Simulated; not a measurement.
# How far PBE-D3(BJ) and r2SCAN+rVV10 part for Bi2Te3, one layer a cell, next layer shifted by a/√3 one way, start R-3m

The parent structure is Bi2Te3 in the Bi2Te3 type structure (space group R-3m, No. 166; a = 4.387 Å, c = 30.286 Å (hexagonal axes)).

(Cell as relaxed with PBE-D3(BJ).)

Levels (PAW): PBE-D3(BJ) (420 eV, no SOC); r2SCAN+rVV10 (500 eV, spin-orbit coupling left out).

Each level relaxes its own structure.

```csv
base,PBE-D3(BJ),r2SCAN+rVV10
volume per atom,33.65 Å³,34.99 Å³
lattice parameter a,438.7 pm,439.5 pm
band gap,0.26 eV,0.68 eV
```

Now apply this change: the layers are restacked (one layer a cell, next layer shifted by a/√3 one way, start R-3m; a/√3 is a third of the long diagonal of a hexagonal layer's cell, and shifts in brackets are in units of the in-plane vectors) and relaxed. The parent's layers are shifted by the same length the other way, so that Te atoms sit over hollows of the next layer; here they sit directly atop each other across the gap. This stacking is hypothetical, held by symmetry, and higher in energy than the parent at both levels.

```csv
quantity,PBE-D3(BJ),r2SCAN+rVV10
shift of the gap caused by the change,+0.42 eV,?
gap between layers,3.75 Å,?
band gap,0.68 eV,?
volume per atom,37.04 Å³,?
```

Question: What does r2SCAN+rVV10 give?

Answer: 
- shift of the gap caused by the change, r2SCAN+rVV10: +0.33 eV
- gap between layers, r2SCAN+rVV10: 3.98 Å
- band gap, r2SCAN+rVV10: 1.01 eV
- volume per atom, r2SCAN+rVV10: 38.11 Å³

PBE-D3(BJ)'s shift of the gap caused by the change lies 0.09 eV above r2SCAN+rVV10's; PBE-D3(BJ)'s gap between layers lies 0.237 Å below r2SCAN+rVV10's; PBE-D3(BJ)'s band gap lies 0.321 eV below r2SCAN+rVV10's; PBE-D3(BJ)'s volume per atom lies 1.07 Å³ below r2SCAN+rVV10's (2.8 %). Neither level is exact; r2SCAN+rVV10 is the comparison here, not a measurement.

Spin-orbit coupling, missing from these runs, inverts the band edges of the parent Bi2Te3 at Γ, so the gaps here compare the two functionals and aren't to be set against measured ones. Stability against distortions was not tested.
